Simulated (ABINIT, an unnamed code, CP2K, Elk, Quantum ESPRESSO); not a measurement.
## LuTlTe₂ (R-3m, 4 atoms in the cell) computed with different codes at matched settings

Self-consistent single point.

```yaml
crystal:
  lattice:
    - [2.18903, 1.26384, 8.13839]
    - [-2.18903, 1.26384, 8.13839]
    - [0.00000, -2.52767, 8.13839]
  atoms:
    - { symbol: Lu, position: [0.50000, 0.50000, 0.50000] }
    - { symbol: Tl, position: [0.00000, 0.00000, 0.00000] }
    - { symbol: Te, position: [0.76400, 0.76400, 0.76400] }
    - { symbol: Te, position: [0.23600, 0.23600, 0.23600] }
```

Shared settings, as the unnamed code writes them: kpoints.mp_grid.grid = 5 5 5; scf.occupations.method = fixed. Potentials and cutoffs stand in the table.

| code | model | pressure (GPa) | largest force (eV/Å) | gap on the mesh (eV) | cutoff |
|---|---|---|---|---|---|
| CP2K | PBEsol, GPW, DZVP-MOLOPT-SR-GTH basis, GTH-PBE potentials (GTH_POTENTIALS) | -0.63 | 0.070 | 0.591 | grid 500 Ry |
| unnamed code | PBEsol, PAW files made with PBE | -1.68 | 0.032 | 0.677 | default |
| Quantum ESPRESSO | PBEsol, SSSP 1.1.2 efficiency (PBE) pseudopotentials | -1.60 | 0.055 | 0.633 | 50 Ry |
| Elk | PBEsol, all-electron FP-LAPW, Elk's shipped species files, APW+lo basis with extra local orbitals | – | – | 0.656 | rgkmax 7.5 |
| ABINIT | PBEsol, PAW (JTH v2.0 PBE PAW, files made for PBE) | -1.73 | 0.060 | 0.646 | 24 Ha |

A dash marks a value that a program does not give, or that is left out as unsure.

Gaps are read on the mesh.

On the unnamed code's run: spin-orbit coupling is off.

The spread over the programs that give each value: pressure within 1.10 GPa; largest force within 0.038 eV/Å; gap on the mesh within 0.086 eV.

CP2K uses small atom-centred bases, whose incompleteness enters pressures, forces and empty levels differently from a plane-wave cutoff. Elk treats all electrons, but the usual bases taken here (sphere radii, linearisation, local orbitals, empty states) were not tested for convergence, so the values are no reference for the others. The unnamed code's pressure is given at a fixed set of plane waves, as the other plane-wave codes print theirs. In the pressure, CP2K (by 1.04) lies more than 1 GPa from the median of the plane-wave programs.

The starting cell comes from a database of computed structures (which also holds hypothetical and non-ambient phases and stackings), without a prior relaxation at this level. Its lattice was rescaled by a random factor within 2.5 % of one.

Keys are those of the unnamed code.
